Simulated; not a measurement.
A 65-atom cell of H interstitial in rock-salt MgO, charge +1, off equilibrium (a step of a relaxation). These are PBE, PAW (plane waves to 420 eV) values and carry that method's errors. 2×2×2 shifted k-points, no spin polarisation. The relaxation began from host sites, with small random moves. Other starts of this defect can end lower.

```
65
Lattice="8.507 0.000 0.000 0.000 8.507 0.000 0.000 0.000 8.507" Properties=species:S:1:pos:R:3 pbc="T T T"
Mg    -0.225    -0.171    -0.006
Mg     0.017     2.099     2.141
Mg     2.101     0.014     2.196
Mg     2.288     2.343    -0.003
O     -0.027    -0.034     2.139
O      0.131     1.985     0.019
O      1.966     0.149     0.038
O      2.146     2.141     2.137
Mg    -0.025    -0.015     4.266
Mg     0.010     2.106     6.390
Mg     2.100     0.016     6.346
Mg     2.132     2.140     4.266
O     -0.024    -0.027     6.403
O      0.005     2.111     4.268
O      2.112     0.005     4.271
O      2.143     2.140     6.404
Mg     0.002     4.260     0.017
Mg    -0.018     6.364     2.163
Mg     2.126     4.263     2.165
Mg     2.100     6.333     0.018
O      0.004     4.233     2.126
O     -0.023     6.347     0.013
O      2.135     4.297     0.013
O      2.112     6.401     2.122
Mg    -0.005     4.236     4.265
Mg    -0.018     6.355     6.370
Mg     2.126     4.272     6.367
Mg     2.117     6.383     4.267
O      0.004     4.230     6.411
O     -0.010     6.362     4.271
O      2.125     4.266     4.270
O      2.109     6.407     6.419
Mg     4.288     0.016     0.020
Mg     4.261     2.133     2.164
Mg     6.362    -0.011     2.164
Mg     6.364     2.114     0.016
O      4.223     0.005     2.122
O      4.276     2.139     0.013
O      6.325    -0.018     0.013
O      6.391     2.113     2.126
Mg     4.240    -0.001     4.266
Mg     4.269     2.134     6.371
Mg     6.350    -0.010     6.367
Mg     6.388     2.122     4.266
O      4.217     0.007     6.419
O      4.261     2.126     4.270
O      6.357    -0.008     4.270
O      6.393     2.112     6.412
Mg     4.287     4.289     0.016
Mg     4.238     6.386     2.150
Mg     6.385     4.239     2.149
Mg     6.334     6.335     0.015
O      4.254     4.260     2.134
O      4.211     6.411     0.015
O      6.398     4.226     0.015
O      6.363     6.369     2.133
Mg     4.258     4.260     4.267
Mg     4.236     6.387     6.389
Mg     6.384     4.240     6.389
Mg     6.364     6.366     4.267
O      4.253     4.260     6.403
O      4.238     6.386     4.270
O      6.381     4.243     4.269
O      6.364     6.371     6.403
H      1.276     0.842     0.066
```

Problem. Which atoms (counted from 1) feel the largest forces, and how much energy is released from this step to the end of the relaxation?

Solution. 
```csv
atom,Fx,Fy,Fz,size (eV/Å)
O7,1.65,-1.65,-0.16,2.34
H65,-0.96,0.96,0.04,1.36
O6,-0.33,0.33,-0.01,0.47
Mg4,-0.27,0.07,0.05,0.28
Mg1,-0.09,0.25,0.07,0.28
```
From this step on, relaxation lowers the energy by 0.21 eV.
